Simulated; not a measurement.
Base system: BeS in the zinc blende structure (space group F-43m, No. 216; a = 4.8761 Å). Axes: x, y, z lie along the cube axes.

Computed with PBE, no SOC.

Before the change:

* **Valley order**: X along ⟨100⟩ 3.15 eV
* **Pressure**: 0.0 kbar

The change: biaxial strain −2.50 %, plane normal [001], relaxed out of plane (Cartesian); in-plane vectors clamped, the third vector and the atoms free.

Q: How does this affect the valley order, out-of-plane strain and pressure?

A: The valley order (the lowest conduction-band minima on the path, energy above the VBM, named in the base's zone) goes from X along ⟨100⟩ 3.15 eV to X along [010] 2.88 eV; X along [001] 3.23 eV; the out-of-plane strain amounts to +1.89 %; the pressure (mean of the normal stresses, compression positive) goes from zero to 31.3 kbar.

The levels and masses belong to the bands next to the band gap. Whether these cells are dynamically stable was not tested.
